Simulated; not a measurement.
Consider this model of amorphous Si30N42 on hcp Ru (0001). The frame is taken from a snapshot of dynamics held at 1440 K (mean kinetic temperature of the stretch 1452 K), run with the CHGNet potential and a short-range wall. N atoms were pushed apart under 1.9 Å during the dynamics, to hinder bonds among them. The film was packed at a set density and make-up, and crystal atoms are held in the hot stages. The stretch lasted under a few ps.

```
Ru8N7Si5
1.0
    8.16420     0.00000     0.00000
    0.00000     9.42721     0.00000
    0.00000     0.00000    19.56420
Ru Si N
48 30 42
Direct
  0.19628   0.07193   0.98245
  0.96585   0.32440   0.01311
  0.21113   0.58333   0.01503
  0.01470   0.81749   0.01821
  0.52181   0.08437   0.98826
  0.30511   0.31185   0.01424
  0.50414   0.58432   0.99090
  0.33965   0.83040   0.01973
  0.85550   0.03997   0.96303
  0.66956   0.32075   0.02672
  0.86760   0.58254   0.00122
  0.68173   0.83498   0.00946
  0.04018   0.14433   0.13449
  0.12348   0.41318   0.11881
  0.94255   0.67173   0.11924
  0.17650   0.90878   0.13929
  0.35329   0.14957   0.10336
  0.45536   0.42025   0.10883
  0.29597   0.67763   0.12431
  0.49705   0.92416   0.11675
  0.66095   0.13362   0.11916
  0.82205   0.39388   0.14692
  0.64948   0.66076   0.12140
  0.86711   0.94240   0.11692
  0.13483   0.08318   0.25404
  0.97984   0.34202   0.24400
  0.15445   0.58695   0.22377
  0.97808   0.85056   0.23561
  0.48495   0.07437   0.23710
  0.32445   0.30202   0.20851
  0.45483   0.59890   0.23533
  0.31265   0.81779   0.24584
  0.79256   0.08708   0.24366
  0.61368   0.32007   0.23980
  0.75872   0.58980   0.24169
  0.64291   0.82792   0.22816
  0.93657   0.13907   0.35701
  0.13125   0.40073   0.35621
  0.99345   0.65885   0.34206
  0.12552   0.93699   0.36069
  0.31417   0.18710   0.34400
  0.47783   0.40872   0.34129
  0.32009   0.66171   0.35850
  0.46762   0.90571   0.35074
  0.60449   0.18327   0.37459
  0.82252   0.41578   0.35073
  0.65045   0.66828   0.36035
  0.76144   0.90340   0.35887
  0.36925   0.25764   0.68096
  0.55604   0.50359   0.76291
  0.68634   0.86465   0.47656
  0.62021   0.09349   0.79734
  0.20931   0.97155   0.63861
  0.05063   0.20687   0.45377
  0.76453   0.33840   0.86333
  0.06466   0.74472   0.74003
  0.39546   0.35145   0.88633
  0.13324   0.92634   0.84667
  0.86398   0.57470   0.44385
  0.69852   0.72346   0.67232
  0.19951   0.46919   0.55470
  0.36797   0.43629   0.43987
  0.09487   0.40602   0.68889
  0.10452   0.35218   0.91386
  0.47696   0.89147   0.90093
  0.04600   0.74563   0.52426
  0.30140   0.92855   0.48952
  0.77581   0.31111   0.46107
  0.87490   0.05971   0.57494
  0.60518   0.57771   0.53272
  0.70855   0.25119   0.68030
  0.92699   0.97772   0.72179
  0.47236   0.84044   0.72625
  0.27887   0.61141   0.85733
  0.85628   0.48005   0.59409
  0.55173   0.00585   0.60832
  0.10809   0.21243   0.79996
  0.96425   0.53352   0.81510
  0.41615   0.71889   0.90785
  0.78769   0.24191   0.94964
  0.76448   0.49060   0.81273
  0.33180   0.78103   0.43981
  0.89657   0.18996   0.50667
  0.16683   0.36716   0.48396
  0.07308   0.55629   0.73839
  0.36552   0.48944   0.80647
  0.87486   0.80824   0.71756
  0.17430   0.86440   0.55991
  0.71125   0.68927   0.94347
  0.90189   0.35839   0.65902
  0.14696   0.76372   0.81545
  0.02790   0.90968   0.92652
  0.24126   0.06937   0.43064
  0.39569   0.52736   0.52002
  0.52629   0.39701   0.95557
  0.69838   0.59780   0.61196
  0.79132   0.45342   0.51258
  0.02251   0.04082   0.79287
  0.18186   0.28151   0.73459
  0.03219   0.59653   0.58240
  0.96905   0.34545   0.83769
  0.71158   0.67517   0.47534
  0.09667   0.54741   0.89092
  0.24677   0.23387   0.86803
  0.87360   0.89008   0.53664
  0.57780   0.67484   0.74613
  0.69859   0.15097   0.60662
  0.24806   0.40369   0.63217
  0.51434   0.36088   0.70451
  0.07318   0.66734   0.44692
  0.29539   0.95032   0.91247
  0.56659   0.28730   0.45534
  0.37333   0.09105   0.63924
  0.24449   0.82252   0.69830
  0.55528   0.25004   0.83960
  0.76584   0.13316   0.74118
  0.52245   0.93603   0.79833
  0.61605   0.88743   0.66176
  0.01978   0.06545   0.64965
  0.51295   0.94440   0.52458
```

These are PBE, scalar-relativistic without spin-orbit coupling (plane waves to 420 eV, PAW) values and carry that method's errors. Sampling: a 2×2×1 Γ-centred mesh; Fermi-Dirac width 0.1 eV; no spin polarisation.

Task: What static pressure (without the ions' kinetic part) does the frame have on this sampling and cutoff?

Result: 2.10 GPa

Task: List the forces that the calculation returns.

Result: 
```tsv
atom	Fx	Fy	Fz
Ru1	-1.05	-1.01	0.25
Ru2	1.24	-1.19	0.06
Ru3	-3.08	-0.43	0.11
Ru4	1.11	1.74	-1.06
Ru5	0.28	-1.09	1.29
Ru6	0.33	1.96	-2.03
Ru7	2.35	1.78	0.05
Ru8	-0.49	0.34	-0.98
Ru9	-0.35	0.29	0.43
Ru10	-1.05	0.22	0.91
Ru11	-1.61	0.51	-0.16
Ru12	0.16	0.47	-0.38
Ru13	-1.42	2.87	-0.05
Ru14	0.79	0.83	0.42
Ru15	2.25	-1.50	2.35
Ru16	-0.61	1.10	-1.25
Ru17	-1.56	-0.76	0.68
Ru18	1.89	1.77	2.06
Ru19	2.37	-2.02	0.15
Ru20	0.45	-2.82	0.61
Ru21	1.22	2.68	0.72
Ru22	-2.07	1.56	-2.60
Ru23	-1.34	-1.01	-0.47
Ru24	-1.66	-0.92	0.39
Ru25	0.19	0.19	-1.01
Ru26	1.71	-1.95	0.26
Ru27	-2.65	-1.48	2.19
Ru28	-0.78	-1.88	0.78
Ru29	-1.00	-0.46	0.10
Ru30	-2.72	0.88	2.28
Ru31	1.57	-1.87	-0.28
Ru32	-1.01	2.34	0.90
Ru33	0.70	-0.65	-1.01
Ru34	2.48	-0.10	-1.02
Ru35	3.44	-1.53	0.02
Ru36	0.12	1.15	0.18
Ru37	-0.53	0.94	-2.44
Ru38	0.54	0.71	0.01
Ru39	0.21	1.93	-1.04
Ru40	0.54	-1.48	-0.21
Ru41	-1.07	-1.87	0.37
Ru42	-0.58	3.04	-2.78
Ru43	-1.20	-0.58	0.62
Ru44	-0.61	0.45	-0.10
Ru45	2.19	-2.73	-1.46
Ru46	-1.34	-0.12	-0.20
Ru47	-0.48	-1.01	-1.28
Ru48	2.00	1.92	-0.95
Si49	-7.20	1.37	-2.00
Si50	-0.41	-0.95	2.86
Si51	1.21	1.40	0.73
Si52	-1.43	1.40	2.89
Si53	-2.21	-2.83	-0.79
Si54	6.37	0.87	-0.44
Si55	-1.99	-2.08	0.96
Si56	3.47	-3.48	-3.23
Si57	2.95	-1.20	-2.15
Si58	-0.13	0.18	4.24
Si59	2.74	-0.70	-1.09
Si60	1.26	0.56	2.22
Si61	1.30	1.67	0.54
Si62	-1.35	-0.62	3.83
Si63	-1.25	1.51	-0.53
Si64	-0.24	1.14	0.31
Si65	4.63	-0.76	-0.97
Si66	-2.26	0.86	1.66
Si67	1.83	-0.25	-0.03
Si68	-1.08	-1.68	-0.82
Si69	1.39	1.05	-0.91
Si70	-2.19	-1.75	-0.31
Si71	2.49	1.74	-1.10
Si72	-1.63	6.03	-1.64
Si73	-2.21	-1.60	1.49
Si74	-0.57	3.99	0.92
Si75	2.84	1.48	1.25
Si76	-0.19	3.45	-4.05
Si77	-1.67	-0.96	4.46
Si78	1.86	-1.74	0.65
N79	-1.19	-3.28	-0.60
N80	1.05	0.57	-2.50
N81	-5.86	0.84	-1.19
N82	1.06	1.04	-2.87
N83	-0.34	-1.85	2.57
N84	0.37	-1.60	-1.69
N85	-1.76	1.59	0.83
N86	2.35	-0.87	2.12
N87	0.80	-1.64	-0.26
N88	4.02	3.43	-0.21
N89	0.61	-1.21	1.66
N90	-3.21	0.41	-1.07
N91	0.88	-1.00	2.17
N92	-2.14	1.47	1.00
N93	-1.47	0.48	2.83
N94	2.21	0.64	0.19
N95	-1.53	-0.15	-1.62
N96	-0.51	0.18	0.37
N97	-1.15	0.34	1.75
N98	2.58	-0.54	1.74
N99	3.78	-1.53	-2.81
N100	0.64	-1.47	-0.79
N101	1.75	-4.05	-0.23
N102	-3.46	3.72	0.06
N103	0.15	-0.84	-0.24
N104	-2.83	-0.87	-0.19
N105	-2.36	0.01	-0.54
N106	-0.22	2.52	-3.80
N107	-1.61	-1.95	0.19
N108	0.81	-1.46	-0.80
N109	6.94	-0.36	-0.20
N110	-3.54	-1.01	0.50
N111	-3.54	3.00	-2.38
N112	-1.82	-0.16	-0.03
N113	0.27	0.04	0.68
N114	1.50	2.77	-1.43
N115	3.11	-0.52	-0.31
N116	0.23	-1.68	-0.04
N117	-0.60	0.66	1.29
N118	-1.83	-2.27	1.73
N119	-0.49	-2.24	-0.66
N120	0.15	-0.46	0.40
```
(forces in eV/Å)
